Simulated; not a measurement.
Start from TaN in the rock salt structure (space group Fm-3m, No. 225; a = 4.376 Å).

Modification: full substitution N → C; the structure is relaxed again.

Levels (PAW): PBEsol (420 eV, without spin-orbit coupling); r2SCAN (500 eV, no spin-orbit coupling).

The geometry is relaxed with PBEsol.

```
Item               Value
---------------  -------
PBEsol pressure  0.0 GPa
```

**Question.** Predict the pressure from r2SCAN.

**Answer.** The pressure goes from zero to 5.2 GPa.

Single points use the geometry relaxed with PBEsol. Their cutoffs differ, which shifts pressures a little. Whether these cells are dynamically stable was not tested. All final runs are without spin polarisation. An odd electron count without spin: TaC. This is not the structure that TaN has at room temperature and ambient pressure.
